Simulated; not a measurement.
Consider the following.

End structure of H on the 1x1 (0001) surface of TiB2 (cut with top plane 2 B), one in a 1x1 cell, started at the site 'top B':

```xyz
12
Lattice="3.0322 0.0000 0.0000 -1.5161 2.6260 0.0000 0.0000 0.0000 29.0000" Properties=species:S:1:pos:R:3 pbc="T T T"
B      0.0000     1.7507     9.7312
B      1.5161     0.8753     9.7312
Ti     0.0000     0.0000    11.2387
B      0.0000     1.7507    12.8846
B      1.5161     0.8753    12.8846
Ti     0.0000     0.0000    14.5080
B      0.0000     1.7507    16.1065
B      1.5161     0.8753    16.1038
Ti     0.0000     0.0000    17.7267
B      0.0000     1.7507    19.3343
B      1.5161     0.8753    19.1433
H      0.0000     1.7507    20.5596
```

Set-up: 12 atoms, 9.5 Å thick at the start under the adsorbate (thin: gaps and levels are the slab's own); mesh 10x10x1; 0.1 eV smearing; dipole correction on; 5 atoms held, the rest relaxed; held to the start's symmetry, so lower structures may exist; no spin, no spin-orbit, no U, no dispersion correction. At the end it is bonded to B. In PBE it is, or lies within 0.03 eV of, the lowest of the starts that converged.

A negative adsorption energy means that the adsorbate is more stable on the surface than in its reference.

Task: What adsorption energy against ½ H2(g) does the program with PBE give?

Result: -0.64 eV

Task: What is the computed change of the work function (PBE)?

Result: -1.42 eV

Task: What work function of the top face does PBE give?

Result: 4.62 eV
